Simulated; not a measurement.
A run: Cu3N with a change (biaxial strain +0.87 %, plane normal [110], relaxed out of plane); PBE, no SOC.

Input:

Input:
```yaml
crystal:
  lattice:
    - [3.8602608434, 0, 0]
    - [0, 5.459233239, 0]
    - [0, 2.7296166195, 2.6943023567]
  atoms:
    - { symbol: N, position: [0, 0, 0] }
    - { symbol: Cu, position: [0, 0, 0.5] }
    - { symbol: Cu, position: [0.5, 0, 0] }
    - { symbol: Cu, position: [0, 0.5, 0.5] }
basis: { ecutwfc: 420, ecutrho_ratio: 4, xc_grid: 2, fft_grid_basis: typed }
kpoints: { mp_grid: { grid: [9, 9, 9] } }
hamiltonian:
  xc: pbe
  dispersion: none
  pseudopotentials: { kind: paw }
scf: { occupations: { method: fermi_dirac, width: 0.05 } }
relax: { f_tol: 0.005, max_steps: 50, cell: { stress_tol: 0.01, fix: [a, b, gamma] } }
output: { forces: true, stress: true }
checkpoint: { write: state.ck, write_every: 1000 }
```

Output (explanatory and most iteration lines left out):

```
Relaxation: its limit of steps is 50 (relax.max_steps)
Pseudopotential: N, paw, valence charge 5
Pseudopotential: Cu, paw, valence charge 19
Crystal: 4 atoms, lattice volume = 56.780 Å³
Basis set: ecut = 420 eV, 1109 PW (Γ), exchange–correlation on 54×80×54 points (8 copies of the dense FFT grid, shifted against one another)
Bands: 38, of which v1, the nominal top of the filled ones, is band 31 counted from 1 (30 counted from 0)
Symmetry: 8 space group operations
Space group: Cmmm (ITA 65), of the structure as read, at distance tolerance 3.8e-5 Å
k-points: 125 of 729
Functional: x = pbe(κ = 0.804, μ = 0.2195149727645171), c = pbe(β = 0.06672455060314922)
SCF iter   1: F=—  HF=-20258.331200 eV  |F-HF|=—  |Δ(HF+E_count)|=         —  Δρ=2.84e-3  dr2=1.90e-3  ethr=1.77e-3  ⟨swp⟩=6.0  Hψ=16661  notcnv=0  defer=53
SCF iter   2: F=—  HF=-20258.331491 eV  |F-HF|=—  |Δ(HF+E_count)|=   2.90e-4  Δρ=1.49e-3  dr2=4.60e-4  ethr=3.06e-6  ⟨swp⟩=2.7  Hψ=10964  notcnv=0  defer=71
SCF 1 converged in 9 iterations: F = -20258.331473 eV  dr2 = 5.01e-8
relax step   1: F+E_penalty+E_count = -20258.33147331 eV  Δ(F+E_penalty+E_count) = +0.000e0 eV  max|allowed force component| = 1.874e-29 eV/Å  Δτ_max = 0.0000 Å  P = -1.463 GPa  Ω = 56.780 Å³  fix = [a, b, gamma]  reactions: a -2.215, b -1.338 GPa  (9 SCF iters, dr2 threshold 1.00e-7 eV, accepted)
[... steps on the carried basis left out ...]
relax step   6: F+E_penalty+E_count = -20258.33225212 eV  Δ(F+E_penalty+E_count) = -6.647e-6 eV  max|allowed force component| = 5.711e-28 eV/Å  Δτ_max = 0.0000 Å  P = -0.889 GPa  Ω = 56.490 Å³  energy of the carried Pulay correction = +6.471e-6 eV  fix = [a, b, gamma]  reactions: a -1.962, b -0.704 GPa  (6 SCF iters, dr2 threshold 4.19e-10 eV, accepted)
Crystal: 4 atoms, lattice volume = 56.490 Å³
SCF iter   1: F=—  HF=-20258.332265 eV  |F-HF|=—  |Δ(HF+E_count)|=         —  Δρ=2.79e-6  dr2=1.37e-9  ethr=3.35e-8  ⟨swp⟩=3.6  Hψ=30045  notcnv=0
SCF iter   2: F=—  HF=-20258.332246 eV  |F-HF|=—  |Δ(HF+E_count)|=   1.90e-5  Δρ=1.81e-6  dr2=8.49e-10  ethr=2.20e-12  ⟨swp⟩=3.2  Hψ=12146  notcnv=0
SCF 7 converged in 8 iterations: F = -20258.332246 eV  dr2 = 2.23e-13
SCF converged after 8 iterations
Free energy (F): -20258.332246 eV
Internal energy: -20258.332206 eV  (E = F + TS)
E sigma→0 (E₀):  -20258.332226 eV
Entropy (-TS):   -0.000040 eV (-0.010 meV/atom)
Fermi energy:    11.110149 eV
--- Forces (eV/Å), atoms counted from 1 ---
  atom   1  N      0.00000000    -0.00000000     0.00000000
  atom   2  Cu    -0.00000000     0.00000000     0.00000000
  atom   3  Cu     0.00000000    -0.00000000     0.00000000
  atom   4  Cu    -0.00000000     0.00000000     0.00000000
--- Stress (GPa, compression-positive) ---
       -1.962233       0.000000       0.000000
        0.000000      -0.704334      -0.000000
        0.000000      -0.000000      -0.000473
  P = ⅓ Tr σ = -0.8890 GPa (-8.890 kbar)
--- Relaxed structure (5 steps of the walk, 5 accepted, 2 SCFs on fresh bases) ---
  cell:  # Å, volume = 56.4896 Å³
    - [3.8602608434, 0.0, 0.0]
    - [0.0, 5.459233239, 0.0]
    - [0.0, 2.7296166195, 2.6805289602884246]
  atoms:
    - { symbol: N, position: [5.671971245805909e-48, 0.0, 0.0] }
    - { symbol: Cu, position: [-1.7015913737417726e-47, 5.551115123125783e-17, 0.5] }
    - { symbol: Cu, position: [0.5, 0.0, 0.0] }
    - { symbol: Cu, position: [5.671971245805909e-48, 0.5000000000000001, 0.5] }
```

Stability against distortions was not tested. The final runs are not spin-polarised. The cell was made from Cu3N (space group Pm-3m, No. 221) by this change: biaxial strain +0.87 %, plane normal [110], relaxed out of plane.
